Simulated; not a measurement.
The parent structure is ZrN in the rock salt structure (space group Fm-3m, No. 225; relaxed with 0.1 eV smearing).

```
ZrN
1.0
    0.00000     2.27655     2.27655
    2.27655     0.00000     2.27655
    2.27655     2.27655     0.00000
N Zr
1 1
Direct
  0.00000   0.00000   0.00000
  0.50000   0.50000   0.50000
```

Cartesian axes are those of the cell as printed.

The values are results of PBEsol (PAW, spin-orbit coupling left out), earlier PAW set, not measurements.

Strains are applied to the cell and any free atomic positions relax.

One change was made to it. Results:

| quantity | base | after |
|---|---|---|
| energy relative to the base (free energy F) | 0 meV/atom | +18 meV/atom |
| pressure | 0.0 GPa | -10.7 GPa |

Q: Which of these changes matches the shifts?
(A) isotropic strain +1.47 %
(B) tensor shear ε_xz = −0.67 %
(C) isotropic strain +2.01 %
(D) uniaxial strain ε_yy = +2.16 %
(E) strain tensor (xx, yy, zz, yz, xz, xy) = (−0.52, +0.13, +2.65, +0.27, +1.48, +0.25) %

A: A, isotropic strain +1.47 %. For comparison, the pressure in the other runs: isotropic strain +2.01 % gives -14.1 GPa; strain tensor (xx, yy, zz, yz, xz, xy) = (−0.52, +0.13, +2.65, +0.27, +1.48, +0.25) % gives -5.2 GPa; tensor shear ε_xz = −0.67 % gives 0.0 GPa; uniaxial strain ε_yy = +2.16 % gives -5.2 GPa.

Whether these cells are dynamically stable was not tested. The final runs are not spin-polarised. An odd electron count without spin: ZrN.
